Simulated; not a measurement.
The parent structure is Cu$_{3}$Au in the Cu3Au type structure (space group Pm-3m, No. 221; a = 3.735 Å; relaxed with 0.1 eV smearing). Axes: x, y, z lie along the cube axes.

Level of theory: r2SCAN, no SOC.

For the base:

```
Item                             Result
-----------------------------  --------
Shortest interatomic distance  264.1 pm
```

Now apply this change: uniaxial strain ε_yy = +3.63 %, all other strain components held at zero; the atoms relax in the strained cell.

Q: Estimate the effect on the stress.

A: The stress (xx, yy, zz, yz, xz, xy; compression positive) is (-4.4, -6.6, -4.4, 0.0, 0.0, 0.0) GPa.

Q: What happens to the energy relative to the base?

A: The energy goes up by 10 meV/atom.

Q: Estimate the effect on the shortest interatomic distance.

A: The shortest interatomic distance stays 264.1 pm.

Whether these cells are dynamically stable was not tested. The final runs are not spin-polarised.
